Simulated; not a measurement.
Take MoSe₂ (space group P6_3/mmc, No. 194; a = 3.3049 Å, c = 13.0914 Å; layered, stacked along the Cartesian z axis) as the base.

Calculations: r2SCAN+rVV10, no spin-orbit coupling, earlier PAW set.

Carriers are added at fixed cell with a uniform background; the Fermi–Dirac width is that of 300 K.

One change was made to it. Results:

The gap between the host's bands rises by 0.025 eV (0.99 eV → 1.01 eV); the Fermi level relative to the doped band's edge (positive inside the band; to 0.05 eV) comes out as +0.65 eV; the gap character stays indirect, Γ → k = (0.188, 0.188, 0) in the run's primitive reciprocal basis.

What was done to the base?
A. electrons 2.0×10^21 cm⁻³
B. electrons 5.0×10^21 cm⁻³
C. holes 5.0×10^21 cm⁻³
D. electrons 3.0×10^21 cm⁻³

C, holes 5.0×10^21 cm⁻³. For comparison, the Fermi level from band edge in the other runs: electrons 5.0×10^21 cm⁻³ gives +0.40 eV; electrons 3.0×10^21 cm⁻³ gives +0.30 eV; electrons 2.0×10^21 cm⁻³ gives +0.25 eV.

Carriers are added with a uniform compensating background; total energy and stress of such cells depend on the potential's zero and are not compared; many-body gap narrowing is missing at this level. Stability against distortions was not tested.
